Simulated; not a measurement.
Surface energy of the (211) surface of zinc-blende InAs in its 1x1 cell (cut with top plane As + In, bottom plane As + In), relaxed from an ideal cut (the real face may reconstruct), with unlike faces, outermost plane spacing 1.26 Å in the ideal cut, worked from total energies, which count from the potentials' own zero.

These are PBE (plane waves to 420 eV, PAW) values and carry that method's errors.

Model: 20-atom slab, As10In10, 11.4 Å thick at the start, 6x3x1 mesh, Fermi-Dirac 0.025 eV, dipole correction, all atoms relaxed; symmetry of the start imposed; no spin, no spin-orbit, no U.

```tsv
quantity	value
slab, As10In10	-104540.5096 eV
bulk cell, AsIn, on the slab's in-plane mesh	-10454.4659 eV
area of one face	46.862 Å²
```

**Question.** What surface energy follows, as the mean over the slab's two faces?

**Answer.** the slab holds N = 10 bulk cells, so E(slab) − N·E(bulk) = 4.150 eV. Divided by 2A = 93.72 Å² this is 44.3 meV/Å², and with 1 eV/Å² = 16.02 J/m², γ = 0.71 J/m².
